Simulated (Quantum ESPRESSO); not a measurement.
Input and output of a self-consistent single point for Li3N (P6/mmm, 4 atoms in the cell) (Quantum ESPRESSO).

Method of the run: PBE0, PseudoDojo standard norm-conserving (PBE) pseudopotentials (plane waves; Quantum ESPRESSO 7.5).

```
CELL_PARAMETERS angstrom
      3.68914     0.00000     0.00000
     -1.84457     3.19489     0.00000
      0.00000     0.00000     3.93944
ATOMIC_POSITIONS crystal
  Li 0.00360 0.00348 0.50457
  Li 0.33694 0.67014 0.00457
  Li 0.67027 0.33681 0.00457
  N  0.00360 0.00348 0.00457
```

Reference input (self-consistent single point, DFT, PBE, plane waves, SSSP 1.1.2 efficiency (PBE) pseudopotentials): ecutwfc = 45 Ry; ecutrho = 360 Ry; occupations = smearing; smearing = gauss; degauss = 0.000734986 Ry; potentials = {Li: li_pbe_v1.4.uspp.F.UPF, N: N.pbe-n-radius_5.UPF}; K_POINTS = automatic 8 8 7 0 0 0; conv_thr = 1e-10 Ry. This run's input differs from it in these lines:

```diff
@@ -7,3 +7,2 @@
   tprnfor = .true.
-  tstress = .true.
 /
@@ -15,4 +14,3 @@
   ntyp = 2
-  ecutwfc = 45
-  ecutrho = 360
+  ecutwfc = 85
   occupations = 'smearing'
@@ -20,2 +18,7 @@
   degauss = 0.000734986
+  input_dft = 'pbe0'
+  nqx1 = 2
+  nqx2 = 2
+  nqx3 = 2
+  ecutfock = 170
 /
@@ -25,11 +28,11 @@
 ATOMIC_SPECIES
-Li     6.9400  li_pbe_v1.4.uspp.F.UPF
-N     14.0070  N.pbe-n-radius_5.UPF
+Li     6.9400  Li.upf
+N     14.0070  N.upf
 ATOMIC_POSITIONS {crystal}
-Li    0.000000000    0.000000000    0.500000000
-Li    0.333333333    0.666666667    0.000000000
-Li    0.666666667    0.333333333    0.000000000
-N     0.000000000    0.000000000    0.000000000
+Li    0.003603881    0.003478277    0.504567151
+Li    0.336937214    0.670144943    0.004567151
+Li    0.670270548    0.336811610    0.004567151
+N     0.003603881    0.003478277    0.004567151
 K_POINTS {automatic}
-8 8 7  0 0 0
+4 4 4  0 0 0
```

Log, with long lists cut:

```
     Self-consistent Calculation

     iteration #  1     ecut=    85.00 Ry     beta= 0.70

---- Real-time Memory Report at c_bands before calling an iterative solver
            80 MiB given to the printing process from OS
            46 MiB allocation reported by mallinfo(arena+hblkhd)
------------------

     total energy              =     -63.50304289 Ry
     estimated scf accuracy    <       1.16823196 Ry

     iteration #  2     ecut=    85.00 Ry     beta= 0.70

---- Real-time Memory Report at c_bands before calling an iterative solver
            93 MiB given to the printing process from OS
   [... lines left out ...]
           101 MiB given to the printing process from OS
            67 MiB allocation reported by mallinfo(arena+hblkhd)
------------------

     total energy              =     -64.08565076 Ry
     estimated scf accuracy    <          2.1E-10 Ry

     iteration # 17     ecut=    85.00 Ry     beta= 0.70

---- Real-time Memory Report at c_bands before calling an iterative solver
           101 MiB given to the printing process from OS
            67 MiB allocation reported by mallinfo(arena+hblkhd)
------------------

        [... the levels of the semilocal start and earlier exchange cycles left out ...]
     End of self-consistent calculation

     the Fermi energy is     2.1113 ev

!    total energy              =     -63.88750511 Ry
     estimated scf accuracy    <          3.9E-11 Ry
     smearing contrib. (-TS)   =      -0.00000000 Ry
     internal energy E=F+TS    =     -63.88750511 Ry

     convergence has been achieved in   1 iterations

     Using ACE for calculation of exact exchange
     ACE projected onto    11 (nbndproj) and applied to    11 (nbnd) bands

!!   total energy              =     -63.88750511 Ry
     Harris-Foulkes estimate   =     -63.88750511 Ry
     est. exchange err (dexx)  =          7.2E-11 Ry
     - averaged Fock potential =       7.29490589 Ry
     + Fock energy (ACE)       =      -3.64745234 Ry

     EXX self-consistency reached

     Forces acting on atoms (cartesian axes, Ry/au):

     atom    1 type  1   force =     0.00000039    0.00000062   -0.00000252
     atom    2 type  1   force =    -0.00000023   -0.00000035   -0.00000038
     atom    3 type  1   force =    -0.00000021   -0.00000036   -0.00000038
     atom    4 type  2   force =     0.00000006    0.00000009    0.00000328

     Total force =     0.000004     Total SCF correction =     0.000000

   JOB DONE.
```

The run converged in 48 iterations. Against the reference run the gap on the mesh goes from 0.935 to 2.832 eV.

The starting cell comes from a database of computed structures (which also holds hypothetical and non-ambient phases and stackings), without a prior relaxation at this level. Its lattice was rescaled by a random factor within 2.5 % of one.

Cost on one core of a shared machine: roughly 3 min.
